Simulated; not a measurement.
Consider a periodic stack without vacuum, rock-salt PbS (1 1 1) on zinc-blende InAs (1 1 1) (film strained to the substrate, started from cuts of the bulks and a machine-learned relaxation; slabs As4In4 and Pb4S4, which can lie off the formulas): substrate slab As4In4, film Pb4S4, surface cells [[-1, 1], [-1, 0]] and [[1, 0], [0, 1]], film strained by +2.9 and +2.9 %, outermost planes As/In and S/Pb as cut, which need not be the usual terminations and can put a slab off its formula. Its start:

```
InPbAsS
1.0
    4.37394     0.00000     0.08055
    2.18697     3.78794    -0.03988
    0.76193    -1.59878    28.32654
As In Pb S
4 4 4 4
Direct
  0.08983   0.26930   0.02769
  0.17305   0.73476   0.15238
  0.42820   0.13225   0.27905
  0.70859   0.52247   0.40774
  0.85629   0.38312   0.11911
  0.11229   0.78162   0.24667
  0.39615   0.16190   0.37321
  0.62143   0.73707   0.49755
  0.79262   0.26862   0.61680
  0.07494   0.70285   0.73706
  0.32458   0.11897   0.85715
  0.46212   0.56978   0.98204
  0.17629   0.59221   0.54005
  0.45843   0.99564   0.66372
  0.72321   0.40548   0.78470
  0.96682   0.80630   0.90496
```

The start was prepared with a machine-learned potential, and the result is one local minimum, with the in-plane cell held and forces under 0.04 eV/Å; the film can end far from its bulk form.

Computed with PBE (plane waves to 420 eV, PAW). Scalar-relativistic, without spin–orbit coupling. Its k-point mesh 6×6×1, Fermi–Dirac width 0.05 eV.

### Question
Predict the relaxed interface.

### Answer
| Item | Value |
|---|---|
| interface area | 16.6 Å² |
| period | 28.66 Å |
| heights between the nearest atoms of the two slabs at the two interfaces | 0.91 and 1.30 Å |
| As–Pb contacts across the interfaces within 1.22 times the sum of covalent radii | 3, mean 2.84 Å |
| In–S contacts across the interfaces within 1.22 times the sum of covalent radii | 3, mean 2.69 Å |
| two interfaces | unlike, so that offsets are their mean |
| spin-polarised check at this geometry | falls back to no moment |
| slope of the mean potential energy in the substrate | -7.1 MV/cm × e |
